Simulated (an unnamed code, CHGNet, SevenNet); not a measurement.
**ZrSiTe (P4/nmm, No. 129): properties by level of theory**

```
level (code)         lattice constant a (Å)  c axis length (Å)
-------------------  ----------------------  -----------------
CHGNet 0.3.0                              ?             10.759
SevenNet-0                            3.692                  ?
SevenNet-l3i5                         3.688             10.513
PBE (unnamed code)                              ?             10.282
PBEsol (unnamed code)                       3.691                  ?
PBE-D3(BJ) (unnamed code)                   3.693                  ?
```

Fill in the missing entries.


- CHGNet 0.3.0, lattice constant a (Å): 3.657
- SevenNet-0, c axis length (Å): 10.054
- PBE (unnamed code), lattice constant a (Å): 3.685
- PBEsol (unnamed code), c axis length (Å): 9.183
- PBE-D3(BJ) (unnamed code), c axis length (Å): 9.107

Caveats: for a layered or molecular solid the relaxed cell lies over 5 % above the published volume, where the minimum can be shallow (PBE); the cell comes from a level without a dispersion term, which matters for the spacing of layers, chains or molecules (PBE, PBEsol); the learned potentials were trained on PBE and PBE+U data and, like PBE, give a long c axis (CHGNet 0.3.0, SevenNet-0, SevenNet-l3i5). The unnamed code's density-functional and Hartree–Fock values are scalar-relativistic unless marked +SOC, with PAW data made under PBE.

The computed numbers hold no vibrational or temperature effects.
